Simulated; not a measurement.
# Pressure series in BaLiF3

Start from BaLiF3 in the cubic perovskite structure (space group Pm-3m, No. 221; a = 3.9585 Å; a cell from a computed database, its experimental status unchecked).

Cell and atoms are relaxed at each pressure.

Levels (PAW): PBEsol (420 eV, no spin-orbit coupling); HSE06 (420 eV, without spin-orbit coupling).

| pressure (GPa) | band gap, PBEsol (eV) | band gap, HSE06 (eV) |
|---|---|---|
| -2 | 6.58 | 8.73 |
| -1 | 6.60 | 8.76 |
| 0 | 6.62 | 8.78 |
| 0.3 | 6.62 | 8.78 |
| 0.7 | 6.63 | 8.79 |
| 1.5 | ? | ? |
| 3 | 6.66 | 8.83 |
| 5 | 6.69 | 8.86 |
| 10 | 6.73 | 8.91 |

Q: Fit E_g = E₀ + αP + βP² to the rows shown and predict the withheld row.

A: Least squares on the printed values gives 

- PBEsol: E₀ = 6.62 eV, α = 17.0 meV/GPa, β = -0.57 meV/GPa² (largest residual 0.00 eV); this predicts 6.64 eV, and the run gives 6.64 eV, in agreement
- HSE06: E₀ = 8.78 eV, α = 20.2 meV/GPa, β = -0.69 meV/GPa² (largest residual 0.00 eV); this predicts 8.81 eV, and the run gives 8.81 eV, in agreement.

Single points use the geometry relaxed with PBEsol. Load acts through the strain it causes; cell and atoms are relaxed under it. No phonon test of stability was made. Competing high-pressure phases were not computed. Many cubic perovskites are stable only at high temperature; tilts and polar distortions were not tested.
